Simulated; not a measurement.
# Worked example: self-consistent single point of CaCl₂ (P2, 6 atoms in the cell) in the unnamed code

Level of theory: PBEsol, default PAW files made with PBE (plane waves; the unnamed code).

Input:

Unnamed-code input:
```yaml
crystal:
  lattice:
    - [6.330294, 0.000000, 0.000000]
    - [0.000000, 6.485067, 0.000000]
    - [0.000000, 0.000000, 4.191326]
  atoms:
    - { symbol: Ca, position: [0.500000, 0.500000, 0.511929] }
    - { symbol: Ca, position: [0.000000, 0.000000, 0.000000] }
    - { symbol: Cl, position: [0.781890, 0.175340, 0.500000] }
    - { symbol: Cl, position: [0.218110, 0.824660, 0.500000] }
    - { symbol: Cl, position: [0.281890, 0.324660, 0.000000] }
    - { symbol: Cl, position: [0.718110, 0.675340, 0.000000] }
basis:
  ecutwfc: 420.0 eV
kpoints:
  mp_grid: { grid: [4, 4, 6] }
hamiltonian:
  xc: pbesol
  pseudopotentials: { kind: paw }
scf:
  occupations: { method: fixed }
output:
  forces: true
  eigenvalues: true
  stress: true
```

The program printed (abridged):

```
WARN dft: RAYON_NUM_THREADS=1 ignored (pool sized by the plan → 1); use --threads N
Pseudopotentials: kind: paw
Pseudopotential: Ca, paw, valence charge 10
Pseudopotential: Cl, paw, valence charge 7
Crystal: 6 atoms, lattice volume = 172.064 Å³
Basis set: ecut = 420 eV, 3343 PW (Γ), exchange–correlation on 90×90×60 points (8 copies of the dense FFT grid, shifted against one another)
Bands: 30, of which v1, the nominal top of the filled ones, is band 24 counted from 1 (23 counted from 0)
Symmetry: 2 space group operations
Space group: P2 (ITA 3), of the structure as read, at distance tolerance 5.6e-5 Å
k-points: 40 of 96 (time reversal used)
PAW frozen core: Ca, regenerated for the run's functional, and the local potential with it
PAW frozen core: Cl, regenerated for the run's functional, and the local potential with it
Initial density: superposition of atomic densities (neutral atoms: chi_scale 0, normalization atom), corrected by the library's trained network
Initial wavefunctions: pseudopotential atomic-orbital guess
Eigensolver: davidson
Functional: x = pbesol(κ = 0.804, μ = 0.12345679012345678), c = pbesol(β = 0.046)
SCF iter   1: F=—  HF=-7845.076660 eV  |F-HF|=—  |Δ(HF+E_count)|=         —  Δρ=3.57e-3  dr2=3.22e-2  ethr=1.77e-3  ⟨swp⟩=6.2  Hψ=4890  notcnv=0  defer=138
all-band conjugate gradients solve this SCF's bands
preconditioner: auto → Resta (q_TF=auto, 2.205 Å⁻¹)
SCF iter   2: F=—  HF=-7845.067930 eV  |F-HF|=—  |Δ(HF+E_count)|=   8.73e-3  Δρ=1.34e-3  dr2=3.72e-3  ethr=6.70e-5  ⟨swp⟩=2.8  Hψ=2119  notcnv=0  defer=161
SCF iter   3: F=—  HF=-7845.067555 eV  |F-HF|=—  |Δ(HF+E_count)|=   3.76e-4  Δρ=4.09e-4  dr2=2.04e-4  ethr=7.75e-6  ⟨swp⟩=2.4  Hψ=1839  notcnv=0  defer=160
SCF iter   4: F=—  HF=-7845.067696 eV  |F-HF|=—  |Δ(HF+E_count)|=   1.41e-4  Δρ=5.23e-5  dr2=7.87e-6  ethr=4.25e-7  ⟨swp⟩=2.5  Hψ=1801  notcnv=0  defer=160
SCF iter   5: F=—  HF=-7845.067699 eV  |F-HF|=—  |Δ(HF+E_count)|=   2.86e-6  Δρ=1.38e-5  dr2=3.40e-7  ethr=1.64e-8  ⟨swp⟩=2.0  Hψ=1820  notcnv=0  defer=156
SCF iter   6: F=-7845.067700 eV  HF=-7845.067700 eV  |F-HF|=1.06e-8  |Δ(HF+E_count)|=   9.56e-7  Δρ=2.39e-6  dr2=1.25e-8  ethr=2.08e-10  ⟨swp⟩=14.9  Hψ=8211  notcnv=0
SCF 1 converged in 6 iterations: F = -7845.067700 eV  dr2 = 1.25e-8
SCF converged after 6 iterations
Free energy (F): -7845.067700 eV
Harris-Foulkes:  -7845.067700 eV  (|F-HF|=1.06e-8)
Internal energy: -7845.067700 eV  (E = F + TS)
E sigma→0 (E₀):  -7845.067700 eV
Fermi energy:    1.490741 eV
--- Per-component energies (eV) ---
  E_band       = -443.923765
  E_kinetic    = 1198.091489
  E_local      = -2831.630032  (includes V_loc(G=0)·N_el)
  E_nonlocal   = 244.246144
  E_hartree    = 945.346086
  E_xc         = -695.764219
  E_vxc        = -826.333538  (∫ρ·V_xc dr)
  E_paw        = -4240.921947  (= ΣΔE_a)
  E_vpaw       = -118.991406  (= ΣTr[D̂ρ^β])
  E_aug_tail   = 0.000361  (compensation charges beyond the density's cutoff)
  E_ewald      = -2464.986898
  E_core_change = 0.551317  (= ΣΔE_core)
  E_smearing   = -0.000000  (= −TS)
  E_closure    = -0.000000  (closes the sum)
  Σ components = -7845.067700   (vs F -7845.067700, Δ=0.00e0)
--- Forces (eV/Å), atoms counted from 1 ---
  atom   1  Ca     0.00000000     0.00000000    -0.18306760
  atom   2  Ca    -0.00000000     0.00000000    -0.00292415
  atom   3  Cl     0.04864124    -0.02000133     0.00444883
  atom   4  Cl    -0.04864124     0.02000133     0.00444883
  atom   5  Cl     0.04180152     0.01463295     0.08856483
  atom   6  Cl    -0.04180152    -0.01463295     0.08856483
  max |Σ_I F_I| component: 3.56e-5 eV/Å
--- Stress (GPa, compression-positive) ---
       -1.259821       0.018350       0.000000
        0.018350      -1.242613       0.000000
        0.000000       0.000000      -1.532446
  P = ⅓ Tr σ = -1.3450 GPa (-13.450 kbar)
  The stress holds the Pulay correction. Without it, at fixed plane waves, as pw.x and ABINIT print it: P = -1.3462 GPa
--- Band table (eV; the first three rows and the last of 40) ---
  k-point 0: bands = ["-36.7932", "-36.7889", "-17.9398", "-17.9388", "-17.8932", "-17.8914", "-17.8748", "-17.8688", "-11.5411", "-11.1644", "-11.0495", "-11.0356", "-1.2311", "-0.2972", "-0.1985", "0.0829", "0.2896", "0.3231", "0.3389", "0.3667", [...]
  k-point 1: bands = ["-36.7925", "-36.7883", "-17.9321", "-17.9308", "-17.8967", "-17.8927", "-17.8915", "-17.8909", "-11.4713", "-11.1421", "-11.0648", "-11.0527", "-1.0994", "-0.2623", "-0.0826", "-0.0253", "0.1324", "0.1542", "0.4205", "0.5178", [...]
  k-point 2: bands = ["-36.7912", "-36.7871", "-17.9398", "-17.9364", "-17.9162", "-17.9136", "-17.8928", "-17.8905", "-11.3112", "-11.1175", "-11.0949", "-11.0878", "-0.7772", "-0.2366", "-0.2066", "-0.0546", "0.0563", "0.0891", "0.2478", "0.5089", [...]
  k-point 39: bands = ["-36.7905", "-36.7864", "-17.9609", "-17.9582", "-17.9073", "-17.9029", "-17.8952", "-17.8918", "-11.1423", "-11.1411", "-11.1322", "-11.1311", "-0.8551", "-0.8480", "-0.3949", "-0.3941", "0.2305", "0.2629", "0.4455", [...]
```

The run converged in 6 iterations.

The starting cell comes from a database of computed structures (which also holds hypothetical and non-ambient phases and stackings), without a prior relaxation at this level. Its lattice was rescaled by up to half a per cent. One atom was moved a little off its site on purpose. The unnamed code's pressure includes its estimate of the finite-basis (Pulay) stress.
